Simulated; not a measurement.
# Fermi-surface data of Ge under load (diamond structure squeezed along [001], which lowers its space group to I4_1/amd; not the β-tin phase)

Data:

```xyz
2
Lattice="0.0000 2.9563 2.5133 2.9563 0.0000 2.5133 2.9563 2.9563 0.0000" Properties=species:S:1:pos:R:3 pbc="T T T"
Ge     0.0000     0.0000     0.0000
Ge     1.4782     1.4782     1.2566
```

Computed with r2SCAN with spin-orbit coupling, rigid bands (plane waves, PAW). Condition of this run: uniaxial stress along [001] of 7 GPa (compression positive) (the target of the relaxation). How the cell was made: cell and atoms relaxed with PBEsol, then loaded as said.

```yaml
density of states at the Fermi level: 0.150 states/(eV·cell), both spins
bare Sommerfeld coefficient: 0.176 mJ/(mol of atoms·K²)
drude_plasma_energy: 2.1 (x), 2.1 (y), 1.54 (z) eV
root-mean-square Fermi velocity: 6.4e5 m/s
resistivity times τ: 113 (x), 113 (y), 210 (z) ×10⁻²² Ω·m·s
```

A metal at this level (no band gap); rigid bands, thermally averaged at 300 K, both spins. τ is one relaxation time for all states.
